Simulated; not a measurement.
# A computed series for SiC: pressure series

The reference is SiC in the wurtzite structure (space group P6_3mc, No. 186).

```
CELL_PARAMETERS angstrom
      3.07590     0.00000     0.00000
     -1.53795     2.66381     0.00000
      0.00000     0.00000     5.04769
ATOMIC_POSITIONS crystal
  Si 0.66667 0.33333 0.00051
  Si 0.33333 0.66667 0.50051
  C  0.66667 0.33333 0.62469
  C  0.33333 0.66667 0.12469
```

Cell and atoms are relaxed at each pressure.

Method: DFT with PBEsol, PAW potentials and a 420 eV plane-wave cutoff, no spin-orbit coupling.

```json
[
 {"change": "base", "lattice parameter a": "5.813 bohr", "band gap": "2.12 eV", "smallest direct gap": "3.86 eV", "electron mass": "0.26 mₑ along c, 0.43 mₑ across (at K)"},
 {"change": "pressure −2 GPa", "lattice parameter a": "5.830 bohr", "band gap": "2.14 eV", "smallest direct gap": "3.84 eV", "electron mass": "0.26 mₑ along c, 0.43 mₑ across (at K)"},
 {"change": "pressure −1 GPa", "lattice parameter a": "5.821 bohr", "band gap": "2.13 eV", "smallest direct gap": "3.85 eV", "electron mass": "0.26 mₑ along c, 0.43 mₑ across (at K)"},
 {"change": "pressure 0.3 GPa", "lattice parameter a": "5.810 bohr", "band gap": "2.12 eV", "smallest direct gap": "3.86 eV", "electron mass": "0.26 mₑ along c, 0.43 mₑ across (at K)"},
 {"change": "pressure 0.7 GPa", "lattice parameter a": "5.807 bohr", "band gap": "2.12 eV", "smallest direct gap": "3.86 eV", "electron mass": "0.26 mₑ along c, 0.43 mₑ across (at K)"},
 {"change": "pressure 1.5 GPa", "lattice parameter a": "5.800 bohr", "band gap": "2.11 eV", "smallest direct gap": "3.87 eV", "electron mass": "0.26 mₑ along c, 0.43 mₑ across (at K)"},
 {"change": "pressure 3 GPa", "lattice parameter a": "5.788 bohr", "band gap": "2.10 eV", "smallest direct gap": "3.88 eV", "electron mass": "0.26 mₑ along c, 0.43 mₑ across (at K)"},
 {"change": "pressure 5 GPa", "lattice parameter a": "5.771 bohr", "band gap": "2.09 eV", "smallest direct gap": "3.90 eV", "electron mass": "0.26 mₑ along c, 0.42 mₑ across (at K)"},
 {"change": "pressure 7.5 GPa", "lattice parameter a": "5.752 bohr", "band gap": "2.07 eV", "smallest direct gap": "3.92 eV", "electron mass": "0.26 mₑ along c, 0.42 mₑ across (at K)"},
 {"change": "pressure 10 GPa", "lattice parameter a": "5.734 bohr", "band gap": "2.05 eV", "smallest direct gap": "3.94 eV", "electron mass": "0.25 mₑ along c, 0.42 mₑ across (at K)"}
]
```

Load acts through the strain it causes; cell and atoms are relaxed under it. Effective masses come from finite differences of ±0.01 Å⁻¹. No phonon test of stability was made. Competing high-pressure phases were not computed.
